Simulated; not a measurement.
# MgSe: biaxial strain +2.17 %, plane normal [111], relaxed out of plane

The parent structure is MgSe in the rock salt structure (space group Fm-3m, No. 225; a = 5.4733 Å). Axes: x, y, z lie along the cube axes.

Now apply this change: biaxial strain +2.17 %, plane normal [111], relaxed out of plane (Cartesian); in-plane vectors clamped, the third vector and the atoms free.

Level of theory: DFT with r2SCAN, PAW potentials and a 500 eV plane-wave cutoff, without spin-orbit coupling, earlier PAW set. Settings: 10×10×10 k-points, 0.05 eV Fermi–Dirac smearing.

```json
[
 {"quantity": "space group", "base": "Fm-3m (No. 225)", "changed": "R-3m (No. 166)", "shift": "–"},
 {"quantity": "shortest interatomic distance", "base": "2.737 Å", "changed": "2.766 Å", "shift": "+0.0297 Å"},
 {"quantity": "energy relative to the base (free energy F)", "base": "0 meV/atom", "changed": "+8.5 meV/atom", "shift": "+8.5 meV/atom"},
 {"quantity": "pressure (mean of the normal stresses, compression positive)", "base": "0.00 GPa", "changed": "-1.96 GPa", "shift": "-1.96 GPa"},
 {"quantity": "band gap", "base": "2.48 eV", "changed": "2.21 eV", "shift": "-0.27 eV"},
 {"quantity": "gap character", "base": "–", "changed": "indirect, Γ → F", "shift": "–"},
 {"quantity": "smallest direct gap", "base": "3.44 eV", "changed": "3.00 eV", "shift": "-0.44 eV"},
 {"quantity": "hole mass", "base": "–", "changed": "0.15 mₑ out of plane, 1.7 mₑ in plane (at Γ)", "shift": "–"},
 {"quantity": "valence-band top at Γ (three highest levels, from the VBM)", "base": "0.00, 0.00, 0.00 eV", "changed": "0.00, -0.30, -0.30 eV", "shift": "–"},
 {"quantity": "out-of-plane strain", "base": "–", "changed": "-1.12 %", "shift": "–"},
 {"quantity": "ratio −ε⊥/ε∥", "base": "–", "changed": "0.52", "shift": "–"},
 {"quantity": "mean in-plane stress (compression positive)", "base": "–", "changed": "-2.9 GPa", "shift": "–"}
]
```

Effective masses come from finite differences of ±0.01 Å⁻¹. No phonon test of stability was made. k-point labels follow each cell's own Brillouin zone.
